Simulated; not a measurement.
## Effect of Pb → Sn on PbSe

Base system: PbSe in the rock salt structure (space group Fm-3m, No. 225; a = 6.102 Å).

One thing is altered: Sn takes the place of Pb on all its sites, then cell and atoms are relaxed.

The values are results of PBEsol, PAW, 420 eV (without spin-orbit coupling), not measurements. k-mesh 10×10×10 (Γ-centred); smearing 0.05 eV (Fermi–Dirac), for the changed cell.

```json
[
 {"quantity": "volume per atom", "base": "28.39 Å³", "changed": "26.32 Å³", "shift": "-2.07 Å³"},
 {"quantity": "density", "base": "8.37 g/cm³", "changed": "6.23 g/cm³", "shift": "-2.133 g/cm³"},
 {"quantity": "lattice parameter a", "base": "6.102 Å", "changed": "5.950 Å", "shift": "-0.152 Å"},
 {"quantity": "space group", "base": "Fm-3m (No. 225)", "changed": "Fm-3m (No. 225)", "shift": "–"},
 {"quantity": "shortest interatomic distance", "base": "3.051 Å", "changed": "2.975 Å", "shift": "-0.076 Å"},
 {"quantity": "band gap (uncertain: the edges found look like a band crossing or inverted bands; the changed cell)", "base": "0.17 eV", "changed": "0.17 eV", "shift": "0.00 eV"}
]
```

Cost of the whole job for the changed cell (relaxation, final SCF and bands): about 17 core-seconds (a rough figure).

With Pb present, leaving out spin-orbit coupling can change the band edges. No phonon test of stability was made. A zero or small gap of SnSe and PbSe can be the functional's error rather than a property of the material.
